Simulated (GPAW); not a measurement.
A self-consistent single point of a sheet of PbO (4 atoms in the cell) with GPAW.

Computed with PBE, GPAW PAW datasets PBE (gpaw-data 1.0.1) (plane waves; GPAW).

The change in words: atoms moved at random. Reference geometry:
```xyz
4
Lattice="3.8797 0.0000 0.0000 0.0000 3.8797 0.0000 0.0000 0.0000 16.3659" Properties=species:S:1:pos:R:3 pbc="T T T"
Pb     1.9398     0.0000     9.3659
Pb     0.0000     1.9398     7.0000
O      0.0000     0.0000     8.1830
O      1.9398     1.9398     8.1830
```

Reference input (self-consistent single point, DFT PBE, plane waves, GPAW PAW datasets PBE (gpaw-data 1.0.1)): mode = pw; ecut = 900 eV; xc = PBE; kpts = 5 5 1; mesh shift (steps) = 0 0 0; occupations.name = methfessel-paxton; occupations.width = 0.2 eV; occupations.order = 0; nbands = -12; convergence.forces = 0.001 eV/Å; symmetry.symmorphic = false; symmetry.tolerance = 0.0005. This run's input differs from it in these lines:

```diff
@@ -8,6 +8,6 @@
                     [0.000000, 0.000000, 16.365934]],
-              scaled_positions=[[0.500000, 0.000000, 0.572282],
-                                [0.000000, 0.500000, 0.427718],
-                                [0.000000, 0.000000, 0.500000],
-                                [0.500000, 0.500000, 0.500000]],
+              scaled_positions=[[0.488829, 0.008916, 0.573596],
+                                [0.005833, 0.498767, 0.426110],
+                                [0.011202, -0.004827, 0.498792],
+                                [0.494136, 0.497144, 0.501502]],
               pbc=True)
```

Output, abridged:

```
     iter     time        total  log10-change:
                         energy   eigst   dens  force
iter:   1 --:--:--   -26.543000
iter:   2 --:--:--   -25.097297   -0.67  -0.99
iter:   3 --:--:--   -22.368421   -0.38  -1.05
iter:   4 --:--:--   -22.332578   -1.57  -1.33
iter:   5 --:--:--   -22.303369   -1.75  -1.42
iter:   6 --:--:--   -22.267166   -1.92  -1.85
iter:   7 --:--:--   -22.277646   -2.46  -2.00
iter:   8 --:--:--   -22.265361c  -3.26  -2.07
iter:   9 --:--:--   -22.262827c  -2.76  -2.54
iter:  10 --:--:--   -22.261904c  -3.26  -2.57
iter:  11 --:--:--   -22.261211c  -4.16  -2.92
iter:  12 --:--:--   -22.261214c  -5.45  -3.49
iter:  13 --:--:--   -22.261214c  -5.62  -3.59
iter:  14 --:--:--   -22.261203c  -6.25  -3.67
iter:  15 --:--:--   -22.261200c  -6.91  -3.76
iter:  16 --:--:--   -22.261192c  -6.41  -3.78
iter:  17 --:--:--   -22.261190c  -6.42  -3.95
iter:  18 --:--:--   -22.261192c  -6.26  -4.09c
iter:  19 --:--:--   -22.261191c  -7.03  -4.24c
iter:  20 --:--:--   -22.261191c  -7.52c -4.44c
iter:  21 --:--:--   -22.261191c  -7.58c -4.53c -2.19
iter:  22 --:--:--   -22.261190c  -8.14c -4.65c -2.28
iter:  23 --:--:--   -22.261190c  -7.95c -4.76c -2.28
iter:  24 --:--:--   -22.261190c  -8.50c -5.14c -2.52
iter:  25 --:--:--   -22.261190c  -9.35c -5.19c -3.34c
Converged after 25 iterations.

Dipole moment: (-2.308318, -0.382015, -0.006831) |e|*Ang

Energy contributions relative to reference atoms: (reference = -1138630.631331)

Kinetic:        +51.752035
Potential:      -49.425512
External:        +0.000000
XC:             -24.765794
Entropy (-ST):   -0.000000
Local:           +0.178081
SIC:             +0.000000
--------------------------
Free energy:    -22.261190
Extrapolated:   -22.261190

Showing only first 2 kpts
 Kpt  Band  Eigenvalues  Occupancy
  0    18     -2.63105    2.00000
  0    19     -1.61184    2.00000
  0    20      1.30007    0.00000
  0    21      1.37918    0.00000

  1    18     -2.72536    2.00000
  1    19     -1.64260    2.00000
  1    20      2.00184    0.00000
  1    21      2.06438    0.00000

Fermi level: -0.72820

Gap: 2.912 eV
Transition (v -> c):
   [... lines left out ...]
Energy (eV): -22.26119

Forces in eV/Ang:
  0 Pb    0.42770   -0.28411    1.00397
  1 Pb   -0.23584   -0.02656   -0.78988
  2 O    -0.59625    0.10945    0.02773
  3 O     0.40406    0.20191   -0.24138

Stress tensor:
    -0.013547    -0.000021    -0.003348
    -0.000021    -0.016474     0.001249
    -0.003348     0.001249    -0.008746
Stress (GPa, Voigt): [-2.1705 -2.6394 -1.4012  0.2001 -0.5364 -0.0033]
```

The run converged in 25 iterations. GPAW prints stress with tension positive. Against the reference run the free energy drops by 2.5 meV/atom and the largest force goes from 1.282 to 1.128 eV/Å.

The stress is averaged over the whole cell, vacuum included, so its size in GPa depends on the cell's height. Of the printed dipole only the z component has a meaning: along the periodic directions of the sheet it depends on where the cell is cut.

The starting cell was generated: these elements placed on a structure prototype, without a prior relaxation; it need not be a known phase or ordering of this composition. Its lattice was rescaled in the plane by a random factor within 2.5 % of one. For this run, on top of that: atoms moved at random. Spin-orbit coupling is off. Forces in this geometry exceed 1 eV/Å. The log's line on a gap gives a spacing of levels on this mesh, which the program prints for metals too.

Cost on one core of a shared machine: roughly 4 min.
